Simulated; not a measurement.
## SiC: x(Pt) = 0.5, 8 atoms, Pmn2_1

Take SiC in the wurtzite structure (space group P6_3mc, No. 186; a = 3.076 Å, c = 5.048 Å) as the base.

The other end (x = 1) is PtC in the wurtzite structure (space group P6_3mc, No. 186; a hypothetical phase, not in the database extracts checked): 12.72 Å³/atom, gap zero; this end may not be an ambient phase.

The change: Pt replaces 50.0 % of the Si, ordered in a cell of 8 atoms (starting symmetry Pmn2_1) and fully relaxed.

The values are results of PBEsol, spin-orbit coupling left out, earlier PAW set, not measurements. Settings: 15×8×9 k-points, 0.05 eV Fermi–Dirac smearing, for the changed cell.

The density goes up by 5.78 g/cm³ to 9.00 g/cm³ and the shortest interatomic distance falls by 0.040 Å, from 1.883 Å to 1.843 Å. The band gap becomes zero (base: 2.13 eV) and the mixing energy comes out as +0.14 eV/atom (to 0.01 eV only: unlike meshes or grids) (against an end that may be hypothetical). The deviation of the volume from the linear (Vegard-type) interpolation amounts to -1.1 %.

Final structure:

```xyz
8
Lattice="3.0378 0.0000 0.0000 0.0000 6.0149 0.0000 0.0000 0.0000 4.9909" Properties=species:S:1:pos:R:3 pbc="T T T"
Pt     1.5189     5.5382     4.8865
Si     0.0000     2.6304     0.0416
Pt     0.0000     0.4767     2.3910
Si     1.5189     3.3845     2.5371
C      1.5189     5.1866     1.9021
C      0.0000     2.5553     1.9019
C      0.0000     0.8283     4.3976
C      1.5189     3.4597     4.3974
```

These are small ordered cells, not random alloys; other orderings at the same x differ. No phonon test of stability was made. The final runs are not spin-polarised.
